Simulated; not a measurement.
Results of r²SCAN (plane waves, PAW) for CsCl-type CoAl.

Numerical settings: plane-wave cutoff 600 eV, 22×22×22 k mesh, Fermi–Dirac smearing of 0.043 eV (chosen automatically), no spin polarisation, scalar-relativistic PAW data made under PBE.

Computed at the level's own relaxed cell.

Hill averages of the elastic tensor: K = 198.2 GPa, G = 140.7 GPa. Volume 11.252 Å³/atom, mean atomic mass 42.957 u.

### Question
Work out the density, the sound velocities of a polycrystal and the elastic Debye temperature, and Pugh's ratio at this level.

### Answer
ρ = 1.66054 × 42.957/11.252 = 6.339 g/cm³. v_l = √[(K + 4G/3)/ρ] = 7.801 km/s and v_t = √(G/ρ) = 4.711 km/s. The mean follows from 3/v_m³ = 1/v_l³ + 2/v_t³: v_m = 5.208 km/s. Θ_D = (ħ/k_B) v_m (6π²/V)^(1/3) = 76.38 K Å s/km × 5.208 × 1.7394 Å⁻¹ = 692 K, counting all atoms of the cell. K/G = 1.41, to be set beside Pugh's rough bound of 1.75 between brittle and ductile metals.
